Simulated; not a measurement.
Terminations of the (001) surface of zinc-blende GaAs, measured from the surface 'β2(2x4): two As dimers on top, one in the trench'. Atoms come from or go to: As: rhombohedral As, Ga: alpha gallium, H: ½ H2(g). ΔE is the energy of forming the row's surface from that one (the two elemental reservoirs can't both be in equilibrium with GaAs, so ΔE includes the heat of forming any GaAs added or removed, and its sign and order alone don't rank the surfaces by stability); the vacuum level's shift is aligned on the shared bottom. No zero-point or thermal terms. These are constructed structures in small cells; real faces may alloy, dewet or reconstruct in larger ones, and not all known structures of the face are among them. Slabs of about 13 Å with all that they carry, Fermi-Dirac smearing of 0.025 eV. Bottom of the slabs: anion dimers, one H a dimer. Relaxed from the named starts with such symmetry as they have, on meshes of like density; energies extrapolated to zero smearing; no spin-orbit coupling, no U. Spin-polarised runs, if any, are marked in brackets, and their order is one that fits the cell; the others ran without spin. A dash marks a value that is undefined for that row (no clear gap, or no work function of a gapped slab) or was not read reliably on its mesh.

Computed with PBE (plane waves to 420 eV, PAW).

```csv
surface,atoms added per 1x1,ΔE per 1x1 (eV),slab gap (eV),shift of the vacuum level (eV)
(2x4) single As dimer on a full Ga plane,"-0.25 As, +0.25 Ga",?,–,-0.35
(2x2) full plane of buckled As dimers (like top atoms buckled by 0.6 Å),"+0.5 As, +0.25 Ga",-0.09,–,0.07
c(4x4): three mixed Ga-As ad-dimers on a full As plane,"+0.875 As, +0.625 Ga",-0.52,–,-0.35
β(2x4): three As dimers,"+0.25 As, +0.25 Ga",-0.13,–,0.28
"β2(4x2): two Ga dimers on top, one in the trench","-0.75 As, -0.25 Ga",?,–,-0.36
(2x2) As dimers with one H each,"+0.5 As, +0.25 Ga, +0.5 H",-0.38,–,-0.28
(2x4) single Ga dimer on a full Ga plane,"-0.5 As, +0.5 Ga",0.28,–,-0.77
c(4x4): three As ad-dimers on a full As plane,"+1.25 As, +0.25 Ga",?,0.75,-0.03
"β2(2x4): two As dimers on top, one in the trench",none,0.00,–,0.00
"α2(2x4): one As dimer on top, one in the trench",-0.25 As,0.13,–,-0.32
α(2x4): two As dimers and two Ga-Ga bonds,+0.25 Ga,0.04,–,-0.08
β(4x2): three Ga dimers,-0.5 As,?,–,-0.77
```

Task: Complete the blanks.

Result: 
- (2x4) single As dimer on a full Ga plane, ΔE per 1x1 (eV): 0.16
- β2(4x2): two Ga dimers on top, one in the trench, ΔE per 1x1 (eV): 0.51
- c(4x4): three As ad-dimers on a full As plane, ΔE per 1x1 (eV): -0.43
- β(4x2): three Ga dimers, ΔE per 1x1 (eV): 0.37
